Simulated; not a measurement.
## Input and output of a self-consistent single point for WC (P1, 2 atoms in the cell) (unnamed code)

Computed with PBE (plane waves, PAW; the unnamed code).

Input as run:

Unnamed-code input:
```yaml
# WC
crystal:
  lattice:
    - [2.91659000, 0.00000000, 0.00000000]
    - [-1.45829500, 2.52584100, 0.00000000]
    - [0.00000000, 0.00000000, 2.83944000]
  atoms:
    - { symbol: W, position_ang: [-0.00971662, -0.01180831, 0.01318352] }
    - { symbol: C, position_ang: [1.46801308, 0.85375446, 1.40653648] }
kpoints:
  mp_grid:
    grid: [10, 10, 9]
hamiltonian:
  xc: pbe
  pseudopotentials:
    kind: paw
scf:
  occupations:
    method: fermi_dirac
    width: 0.1
output:
  forces: true
  eigenvalues: true
  stress: true
```

Log, with long lists cut:

```
WARN basis.ecutwfc = 420 eV, the default
WARN dft: RAYON_NUM_THREADS=1 ignored (pool sized by the plan → 1); use --threads N
Pseudopotentials: kind: paw
Pseudopotential: W, paw, valence charge 14
Pseudopotential: C, paw, valence charge 4
Crystal: 2 atoms, lattice volume = 20.918 Å³
Basis set: ecut = 420 eV, 405 PW (Γ), exchange–correlation on 40×40×40 points (8 copies of the dense FFT grid, shifted against one another)
Bands: 13, of which v1, the nominal top of the filled ones, is band 9 counted from 1 (8 counted from 0)
Symmetry: 1 space group operations
Space group: P1 (ITA 1), of the structure as read, at distance tolerance 2.8e-5 Å
k-points: 452 of 900 (time reversal used)
Initial density: superposition of atomic densities (neutral atoms: chi_scale 0, normalization atom), corrected by the library's trained network
Initial wavefunctions: pseudopotential atomic-orbital guess
Eigensolver: davidson
Functional: x = pbe(κ = 0.804, μ = 0.2195149727645171), c = pbe(β = 0.06672455060314922)
SCF iter   1: F=—  HF=-10636.050114 eV  |F-HF|=—  |Δ(HF+E_count)|=         —  Δρ=7.02e-3  dr2=2.32e-3  ethr=1.77e-3  ⟨swp⟩=5.1  Hψ=28551  notcnv=0
all-band conjugate gradients solve this SCF's bands
preconditioner: auto → none
SCF iter   2: F=—  HF=-10636.052670 eV  |F-HF|=—  |Δ(HF+E_count)|=   2.56e-3  Δρ=4.08e-3  dr2=8.19e-4  ethr=1.29e-5  ⟨swp⟩=2.0  Hψ=11400  notcnv=0
SCF iter   3: F=—  HF=-10636.053725 eV  |F-HF|=—  |Δ(HF+E_count)|=   1.05e-3  Δρ=3.85e-4  dr2=2.84e-5  ethr=4.55e-6  ⟨swp⟩=2.2  Hψ=8462  notcnv=0
SCF iter   4: F=—  HF=-10636.053713 eV  |F-HF|=—  |Δ(HF+E_count)|=   1.21e-5  Δρ=1.35e-4  dr2=2.44e-6  ethr=1.58e-7  ⟨swp⟩=2.9  Hψ=10109  notcnv=0
SCF iter   5: F=—  HF=-10636.053713 eV  |F-HF|=—  |Δ(HF+E_count)|=   2.74e-7  Δρ=2.60e-5  dr2=1.12e-7  ethr=1.35e-8  ⟨swp⟩=2.0  Hψ=9505  notcnv=0
SCF iter   6: F=-10636.053713 eV  HF=-10636.053713 eV  |F-HF|=6.55e-9  |Δ(HF+E_count)|=   3.87e-8  Δρ=7.14e-6  dr2=9.78e-9  ethr=5.56e-10  ⟨swp⟩=4.2  Hψ=20640  notcnv=0
SCF 1 converged in 6 iterations: F = -10636.053713 eV  dr2 = 9.78e-9
SCF converged after 6 iterations
Free energy (F): -10636.053713 eV
Harris-Foulkes:  -10636.053713 eV  (|F-HF|=6.55e-9)
Internal energy: -10636.045917 eV  (E = F + TS)
E sigma→0 (E₀):  -10636.049815 eV
Entropy (-TS):   -0.007796 eV (-3.898 meV/atom)
Fermi energy:    20.415141 eV
--- Per-component energies (eV) ---
  E_band       = -61.620815
  E_kinetic    = 541.378756
  E_local      = -670.912067  (includes V_loc(G=0)·N_el)
  E_nonlocal   = 25.429176
  E_hartree    = 236.847214
  E_xc         = -316.380726
  E_vxc        = -300.215342  (∫ρ·V_xc dr)
  E_paw        = -8661.104816  (= ΣΔE_a)
  E_vpaw       = -130.993715  (= ΣTr[D̂ρ^β])
  E_aug_tail   = -0.000053  (compensation charges beyond the density's cutoff)
  E_ewald      = -1791.303402
  E_smearing   = -0.007796  (= −TS)
  E_closure    = 0.000000  (closes the sum)
  Σ components = -10636.053713   (vs F -10636.053713, Δ=0.00e0)
--- Forces (eV/Å), atoms counted from 1 ---
  atom   1  W      0.29593368     0.37242800    -0.36616472
  atom   2  C     -0.29592315    -0.37241409     0.36610711
  max |Σ_I F_I| component: 5.76e-5 eV/Å
--- Stress (GPa, compression-positive) ---
        1.662881      -0.742721      -0.186242
       -0.742721       3.499213      -0.245115
       -0.186242      -0.245115       3.242511
  P = ⅓ Tr σ = 2.8015 GPa (28.015 kbar)
  The stress holds the Pulay correction. Without it, at fixed plane waves, as pw.x and ABINIT print it: P = 2.4932 GPa
--- Band table (eV; the first three rows and the last of 452) ---
  k-point 0: bands = ["-53.5457", "-17.5611", "-17.4659", "-17.4644", "6.0118", "16.1188", "17.0380", "17.1138", "20.5111", "23.5610", "23.6349", "25.8029", "26.0942"]
  k-point 1: bands = ["-53.5410", "-17.6511", "-17.4582", "-17.4565", "6.3086", "15.9504", "17.1796", "17.2389", "20.5006", "22.6028", "22.7898", "26.3737", "26.4494"]
  k-point 2: bands = ["-53.5290", "-17.8736", "-17.4389", "-17.4364", "7.1379", "15.1378", "17.5736", "17.5763", "21.0502", "21.2201", "21.4481", "26.3073", "26.5767"]
  k-point 451: bands = ["-53.4517", "-18.1443", "-18.1092", "-17.5738", "9.1657", "13.9205", "16.1608", "16.3352", "20.6090", "24.7439", "25.3277", "26.9961", "29.2912"]
```

The run converged in 6 iterations.

The starting cell comes from a database of computed structures (which also holds hypothetical and non-ambient phases and stackings), without a prior relaxation at this level. Its atoms were displaced at random from the sites of space group no. 187. Spin-orbit coupling is off. Spin polarisation is off. The unnamed code's pressure includes its estimate of the finite-basis (Pulay) stress.
